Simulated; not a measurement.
Start from MgS in the rock salt structure (space group Fm-3m, No. 225; a = 5.230 Å). Axes: x, y, z lie along the cube axes.

Computed with PBE (plane waves to 420 eV, PAW, scalar-relativistic without spin-orbit coupling).

Base values:

| Item | Result |
|---|---|
| Electron mass | 0.52 mₑ along k, 0.29 mₑ across (at X) |
| Valence-band top at Γ | 0.00, 0.00, 0.00 eV |

Modification: tensile biaxial strain of 1.00 % in the plane normal to [001], as in epitaxy on a mismatched substrate; the out-of-plane cell vector and the atoms relax.

**Question.** Estimate the effect on the electron mass, valence-band top at Γ and ratio −ε⊥/ε∥.

**Answer.** The electron mass goes from 0.52 mₑ along k, 0.29 mₑ across (at X) to 0.51 mₑ along k, 0.30 mₑ across (at X); the valence-band top at Γ (three highest levels, from the VBM) becomes 0.00, 0.00, -0.07 eV (base: 0.00, 0.00, 0.00 eV); the ratio −ε⊥/ε∥ is 0.59.

The levels and masses belong to the bands next to the band gap. Masses are band curvatures over ±0.01 Å⁻¹ around the edge. Along k means along the line from Γ to the band edge. Whether these cells are dynamically stable was not tested.

The program is a quantum-chemistry and plane-wave code.
